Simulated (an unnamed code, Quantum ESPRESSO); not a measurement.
A Quantum ESPRESSO input for a self-consistent single point of MoRu (P-6m2, 2 atoms in the cell) (DFT, PBEsol, plane waves, PSlibrary PAW (PBE) pseudopotentials):

```fortran
&control
 calculation = 'scf'
 prefix = 'pwscf'
 outdir = './tmp/'
 pseudo_dir = './'
 verbosity = 'high'
 tprnfor = .true.
 tstress = .true.
/
&system
 ibrav = 0
 nat = 2
 ntyp = 2
 ecutwfc = 60
 ecutrho = 420
 occupations = 'smearing'
 smearing = 'fd'
 degauss = 0.0073499
 input_dft = 'pbesol'
/
&electrons
 conv_thr = 1.0d-10
 mixing_beta = 0.4
/
ATOMIC_SPECIES
Mo    95.9500  Mo.pbe-spn-kjpaw_psl.1.0.0.UPF
Ru   101.0700  Ru.pbe-spn-kjpaw_psl.1.0.0.UPF
CELL_PARAMETERS angstrom
   2.803795175     0.000000000     0.000000000
  -1.401897587     2.428157849     0.000000000
   0.000000000     0.000000000     4.506115000
ATOMIC_POSITIONS crystal
Mo    0.666666667    0.333333333    0.000000000
Ru    0.333333333    0.666666667    0.500000000
K_POINTS automatic
13 13 7  0 0 0
```

Translate this input to the unnamed code.

This is the input that was run; spellings and numerical settings could be chosen otherwise.

Unnamed-code input:
```yaml
# MoRu
crystal:
  lattice:
    - [2.80379500, 0.00000000, 0.00000000]
    - [-1.40189800, 2.42815800, 0.00000000]
    - [0.00000000, 0.00000000, 4.50611500]
  atoms:
    - { symbol: Mo, position: [0.66666700, 0.33333300, 0.00000000] }
    - { symbol: Ru, position: [0.33333300, 0.66666700, 0.50000000] }
kpoints:
  mp_grid:
    grid: [13, 13, 7]
hamiltonian:
  xc: pbesol
  pseudopotentials:
    paw: { folder: ./paw }
    kind: paw
scf:
  occupations:
    method: fermi_dirac
    width: 0.1
output:
  forces: true
  eigenvalues: true
  stress: true
```

Basis settings and potentials, where a program has them, do not carry over. This input uses DFT, PBEsol, plane waves, PAW files made with PBE. Both were run: pressure -18.66 GPa in Quantum ESPRESSO and -17.97 in the unnamed code. The unnamed code's pressure is the one without its finite-basis correction.

On the unnamed code: the starting cell comes from a database of computed structures (which also holds hypothetical and non-ambient phases and stackings), without a prior relaxation at this level. Its lattice was rescaled by a random factor within 2.5 % of one. Spin polarisation is off. With a pressure of about -18 GPa the cell is away from its equilibrium volume at this level.

On Quantum ESPRESSO: the starting cell comes from a database of computed structures (which also holds hypothetical and non-ambient phases and stackings), without a prior relaxation at this level. Its lattice was rescaled by a random factor within 2.5 % of one. Spin polarisation is off. With a pressure of about -19 GPa the cell is away from its equilibrium volume at this level.
